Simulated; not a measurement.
We look at the formation energy of CaHCl (P4/nmm) from the elements. Reaction: Ca (fcc) + 1/2 Cl2 (gas) + 1/2 H2 (gas) → CaHCl (P4/nmm). A negative value means that the right-hand side lies lower. The value is per atom of the solid.

CaHCl (P4/nmm), 6 atoms in the cell; this is a cell from a database of computed structures that this text hasn't matched to a measured one, k-point mesh 10×10×6 on the run's own vectors.
```
CELL_PARAMETERS angstrom
      3.76011     0.00000     0.00000
      0.00000     3.76011     0.00000
      0.00000     0.00000     7.51212
ATOMIC_POSITIONS crystal
  Ca 0.00000 0.50000 0.82256
  Ca 0.50000 0.00000 0.17744
  H  0.50000 0.50000 0.00000
  H  0.00000 0.00000 0.00000
  Cl 0.50000 0.00000 0.66995
  Cl 0.00000 0.50000 0.33005
```

Ca (fcc, Fm-3m), 1 atom in the cell, k-point mesh 18×18×18 on the run's own vectors. Conventional cell: a = 5.526 Å, b = 5.526 Å, c = 5.526 Å, α = 90.00°, β = 90.00°, γ = 90.00°.

An isolated Cl2 molecule (singlet) in a box of 11 × 11 × 14 Å.

An isolated H2 molecule (singlet) in a box of 11 × 11 × 13 Å.

All numbers come from an electronic-structure code, plane waves with PAW, the program's default PAW set, cutoff 500 eV. The structures are at rest with PBE; other levels are single points on them. Neutral cells; Fermi-Dirac smearing of at most 0.10 eV in the solids, energies taken to zero width. The lattices are those relaxed with PBE, so at other levels the solids can be strained. A dispersion term (D3(BJ), or D4 for r2SCAN) was computed beside these levels and is taken off wherever the name lacks it. Static lattices, no vibrational contributions. The structures are the rest points that the relaxations reached, not proven lowest.

### Question
Give the value at the level r2SCAN.

### Answer
-1.74 eV/atom, for Ca (fcc) + 1/2 Cl2 (gas) + 1/2 H2 (gas) → CaHCl (P4/nmm).
